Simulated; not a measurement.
Alloy series in Mo

The reference is Mo in the bcc (W type) structure (space group Im-3m, No. 229).

```yaml
crystal:
  lattice:
    - [-1.56478, 1.56478, 1.56478]
    - [1.56478, -1.56478, 1.56478]
    - [1.56478, 1.56478, -1.56478]
  atoms:
    - { symbol: Mo, position: [0.00000, 0.00000, 0.00000] }
```

The other end (x = 1) is Cr in the bcc (W type) structure (space group Im-3m, No. 229; non-magnetic): 11.14 Å³/atom, gap zero.

Cr replaces a fraction x of Mo; each row is one arrangement (x, atoms in the cell, starting space group or random), fully relaxed.

All numbers come from PBEsol/PAW, no spin-orbit coupling.

Notes on the quantities. mixing energy: to 0.01 eV only: unlike meshes or grids; deviation of the volume from the linear: Vegard-type) interpolation.

| variant | mixing energy | deviation of the volume from the linear | shortest interatomic distance |
|---|---|---|---|
| base | – | – | 2.710 Å |
| x(Cr) = 0.25, 4 atoms, R-3m | +0.08 eV/atom | +0.8 % | 2.651 Å |
| x(Cr) = 0.333, 3 atoms, P-3m1 | +0.08 eV/atom | +0.8 % | 2.627 Å |
| x(Cr) = 0.5, 4 atoms, Fd-3m | +0.09 eV/atom | +0.7 % | 2.587 Å |
| x(Cr) = 0.75, 4 atoms, Immm | +0.08 eV/atom | +0.8 % | 2.494 Å |

Each cell is one ordered arrangement of few atoms, which overstates ordering effects compared with a random alloy. No phonon test of stability was made. Seeded moments were not kept for x(Cr) = 0.25, 4 atoms, R-3m, Mo → Cr, x(Cr) = 0.333, 3 atoms, P-3m1 and x(Cr) = 0.5, 4 atoms, Fd-3m and more. All final runs are without spin polarisation. Real Cr is antiferromagnetic at low temperature and ambient pressure, an order that this cell doesn't hold.
